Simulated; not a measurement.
Consider the following.

```
GaNi
1.0
    2.71783     0.00000     0.00000
    0.00000     2.87358     0.00000
    0.00000     0.00000     2.87358
Ga Ni
1 1
Cartesian
  0.00000   0.00000   0.00000
  1.35892   1.43679   1.43679
```

No spin polarisation.

Computed with PBEsol, no spin-orbit coupling. Γ-centred 20×20×20 mesh, Fermi–Dirac width 0.1 eV.

Task: What stress (xx, yy, zz, yz, xz, xy; compression positive) does the calculation give?

Result: (13.4, 10.3, 10.3, 0.0, 0.0, 0.0) GPa.

Task: Estimate the band gap.

Result: Zero.

The cells carry an imposed strain or load. No phonon test of stability was made. The final runs are not spin-polarised. The cell was made from GaNi in the CsCl type structure (space group Pm-3m, No. 221; non-magnetic) by this change: uniaxial strain ε_xx = −5.42 %.
